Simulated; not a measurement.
Start of a relaxation of (BeTe)14/(ZnSe)4 zinc blende (001) superlattice on GaAs:

```yaml
crystal:
  lattice:
    - [4.06417, 0.00000, 0.00000]
    - [0.00000, 4.06417, 0.00000]
    - [0.00000, 0.00000, 50.57244]
  atoms:
    - { symbol: Be, position: [0.00000, 0.00000, 0.00000] }
    - { symbol: Te, position: [0.50000, 0.00000, 0.02763] }
    - { symbol: Be, position: [0.50000, 0.50000, 0.05526] }
    - { symbol: Te, position: [0.00000, 0.50000, 0.08289] }
    - { symbol: Be, position: [0.00000, 0.00000, 0.11051] }
    - { symbol: Te, position: [0.50000, 0.00000, 0.13814] }
    - { symbol: Be, position: [0.50000, 0.50000, 0.16577] }
    - { symbol: Te, position: [0.00000, 0.50000, 0.19340] }
    - { symbol: Be, position: [0.00000, 0.00000, 0.22103] }
    - { symbol: Te, position: [0.50000, 0.00000, 0.24866] }
    - { symbol: Be, position: [0.50000, 0.50000, 0.27629] }
    - { symbol: Te, position: [0.00000, 0.50000, 0.30391] }
    - { symbol: Be, position: [0.00000, 0.00000, 0.33154] }
    - { symbol: Te, position: [0.50000, 0.00000, 0.35917] }
    - { symbol: Be, position: [0.50000, 0.50000, 0.38680] }
    - { symbol: Te, position: [0.00000, 0.50000, 0.41443] }
    - { symbol: Be, position: [0.00000, 0.00000, 0.44206] }
    - { symbol: Te, position: [0.50000, 0.00000, 0.46969] }
    - { symbol: Be, position: [0.50000, 0.50000, 0.49731] }
    - { symbol: Te, position: [0.00000, 0.50000, 0.52494] }
    - { symbol: Be, position: [0.00000, 0.00000, 0.55257] }
    - { symbol: Te, position: [0.50000, 0.00000, 0.58020] }
    - { symbol: Be, position: [0.50000, 0.50000, 0.60783] }
    - { symbol: Te, position: [0.00000, 0.50000, 0.63546] }
    - { symbol: Be, position: [0.00000, 0.00000, 0.66309] }
    - { symbol: Te, position: [0.50000, 0.00000, 0.69071] }
    - { symbol: Be, position: [0.50000, 0.50000, 0.71834] }
    - { symbol: Te, position: [0.00000, 0.50000, 0.74597] }
    - { symbol: Zn, position: [0.00000, 0.00000, 0.77394] }
    - { symbol: Se, position: [0.50000, 0.00000, 0.80224] }
    - { symbol: Zn, position: [0.50000, 0.50000, 0.83054] }
    - { symbol: Se, position: [0.00000, 0.50000, 0.85884] }
    - { symbol: Zn, position: [0.00000, 0.00000, 0.88714] }
    - { symbol: Se, position: [0.50000, 0.00000, 0.91544] }
    - { symbol: Zn, position: [0.50000, 0.50000, 0.94374] }
    - { symbol: Se, position: [0.00000, 0.50000, 0.97204] }
```

These are PBE (plane waves to 420 eV, PAW) values and carry that method's errors. Scalar-relativistic, without spin–orbit coupling. Its k-point mesh 6×6×1, Fermi–Dirac width 0.01 eV.

Held fixed: cell quantities a, b, angles; free forces relaxed under 0.02 eV/Å.

**Question.** What does it relax into, and how much energy is released?

**Answer.** The energy falls by 0.306 eV, and the end has space group Pmm2, which the start had and the run cannot lower.

```yaml
crystal:
  lattice:
    - [4.06417, 0.00000, 0.00000]
    - [0.00000, 4.06417, 0.00000]
    - [0.00000, 0.00000, 50.62117]
  atoms:
    - { symbol: Be, position: [0.00000, 0.00000, 0.99879] }
    - { symbol: Te, position: [0.50000, 0.00000, 0.02642] }
    - { symbol: Be, position: [0.50000, 0.50000, 0.05400] }
    - { symbol: Te, position: [0.00000, 0.50000, 0.08165] }
    - { symbol: Be, position: [0.00000, 0.00000, 0.10929] }
    - { symbol: Te, position: [0.50000, 0.00000, 0.13694] }
    - { symbol: Be, position: [0.50000, 0.50000, 0.16459] }
    - { symbol: Te, position: [0.00000, 0.50000, 0.19223] }
    - { symbol: Be, position: [0.00000, 0.00000, 0.21988] }
    - { symbol: Te, position: [0.50000, 0.00000, 0.24753] }
    - { symbol: Be, position: [0.50000, 0.50000, 0.27518] }
    - { symbol: Te, position: [0.00000, 0.50000, 0.30282] }
    - { symbol: Be, position: [0.00000, 0.00000, 0.33047] }
    - { symbol: Te, position: [0.50000, 0.00000, 0.35812] }
    - { symbol: Be, position: [0.50000, 0.50000, 0.38577] }
    - { symbol: Te, position: [0.00000, 0.50000, 0.41341] }
    - { symbol: Be, position: [0.00000, 0.00000, 0.44106] }
    - { symbol: Te, position: [0.50000, 0.00000, 0.46870] }
    - { symbol: Be, position: [0.50000, 0.50000, 0.49635] }
    - { symbol: Te, position: [0.00000, 0.50000, 0.52399] }
    - { symbol: Be, position: [0.00000, 0.00000, 0.55163] }
    - { symbol: Te, position: [0.50000, 0.00000, 0.57927] }
    - { symbol: Be, position: [0.50000, 0.50000, 0.60692] }
    - { symbol: Te, position: [0.00000, 0.50000, 0.63455] }
    - { symbol: Be, position: [0.00000, 0.00000, 0.66219] }
    - { symbol: Te, position: [0.50000, 0.00000, 0.68983] }
    - { symbol: Be, position: [0.50000, 0.50000, 0.71757] }
    - { symbol: Te, position: [0.00000, 0.50000, 0.74481] }
    - { symbol: Zn, position: [0.00000, 0.00000, 0.77776] }
    - { symbol: Se, position: [0.50000, 0.00000, 0.80604] }
    - { symbol: Zn, position: [0.50000, 0.50000, 0.83434] }
    - { symbol: Se, position: [0.00000, 0.50000, 0.86256] }
    - { symbol: Zn, position: [0.00000, 0.00000, 0.89079] }
    - { symbol: Se, position: [0.50000, 0.00000, 0.91902] }
    - { symbol: Zn, position: [0.50000, 0.50000, 0.94723] }
    - { symbol: Se, position: [0.00000, 0.50000, 0.97579] }
```
